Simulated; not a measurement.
Start of a relaxation of anatase TiO2 (0 0 1) on zinc-blende GaP (0 0 1) (film strained to the substrate, started from cuts of the bulks and a machine-learned relaxation; slabs Ga5P6 and Ti7O16, which can lie off the formulas), prepared with a machine-learned potential:

```
CELL_PARAMETERS angstrom
      3.89423     0.00000    -0.01923
      0.00000     3.89423    -0.01342
     -0.50122    -0.77172    34.52940
ATOMIC_POSITIONS crystal
  Ga 0.00235 0.02532 0.13782
  Ga 0.48603 0.50017 0.05777
  Ga 0.02850 0.05870 0.29642
  Ga 0.51530 0.54248 0.21708
  Ga 0.55102 0.57466 0.37619
  P  0.99419 0.51590 0.09807
  P  0.26423 0.92140 0.98523
  P  0.02216 0.54994 0.25730
  P  0.50929 0.03353 0.17691
  P  0.10665 0.74184 0.45109
  P  0.53566 0.06638 0.33606
  Ti 0.54541 0.92339 0.51493
  Ti 0.06411 0.94885 0.71810
  O  0.48379 0.90461 0.45420
  O  0.53608 0.38871 0.52350
  O  0.02361 0.83634 0.49717
  O  0.53835 0.90567 0.57057
  Ti 0.05419 0.43838 0.65030
  Ti 0.53957 0.41136 0.58261
  O  0.04377 0.41350 0.59273
  O  0.05548 0.93498 0.66099
  O  0.55158 0.43006 0.63890
  O  0.06296 0.44646 0.70715
  Ti 0.57146 0.96555 0.78597
  O  0.56660 0.95164 0.72909
  O  0.57952 0.46769 0.79738
  O  0.07546 0.96238 0.77524
  O  0.59511 0.97811 0.84350
  Ti 0.08309 0.47768 0.92129
  Ti 0.59681 0.48479 0.85369
  O  0.10223 0.48520 0.86581
  O  0.16661 0.00135 0.93929
  O  0.61742 0.48859 0.91285
  O  0.10703 0.54229 0.98226
```

These are PBE (plane waves to 420 eV, PAW) values and carry that method's errors. Scalar-relativistic, without spin–orbit coupling; the runs are not spin-polarised. Its k-point mesh 6×6×1, Fermi–Dirac width 0.05 eV.

Held fixed: cell quantities a, b, gamma; free forces relaxed under 0.04 eV/Å.

Question: What does it relax into, and how much energy is released?

Answer: The energy falls by 3.303 eV, and the end has space group P1.

```
CELL_PARAMETERS angstrom
      3.89282    -0.00180     0.10646
     -0.00155     3.89224     0.12499
      0.60335     0.44887    32.42174
ATOMIC_POSITIONS crystal
  Ga 0.58673 0.51142 0.13282
  Ga 0.14277 0.89873 0.04984
  Ga 0.51616 0.43909 0.30295
  Ga 0.05660 0.97044 0.21787
  Ga 0.13025 0.88254 0.38586
  P  0.61807 0.02684 0.08962
  P  0.89906 0.58272 0.99719
  P  0.54035 0.95525 0.26045
  P  0.07085 0.48686 0.17531
  P  0.44685 0.12406 0.43862
  P  0.00095 0.40740 0.34616
  Ti 0.85521 0.84471 0.50227
  Ti 0.24357 0.78123 0.71786
  O  0.82693 0.94741 0.43791
  O  0.84151 0.36833 0.51034
  O  0.34441 0.90524 0.48361
  O  0.81032 0.84362 0.56038
  Ti 0.27843 0.30811 0.64609
  Ti 0.80011 0.34197 0.57447
  O  0.30234 0.33395 0.58375
  O  0.27262 0.80464 0.65664
  O  0.78208 0.31356 0.63363
  O  0.24948 0.28536 0.70631
  Ti 0.71835 0.75060 0.78962
  O  0.74026 0.77633 0.72940
  O  0.71136 0.24683 0.80209
  O  0.22041 0.75625 0.77907
  O  0.68829 0.72676 0.85196
  Ti 0.17712 0.17433 0.93345
  Ti 0.68019 0.22920 0.86125
  O  0.17851 0.21903 0.87533
  O  0.11709 0.68496 0.95215
  O  0.65367 0.18794 0.92538
  O  0.07473 0.20220 0.99782
```
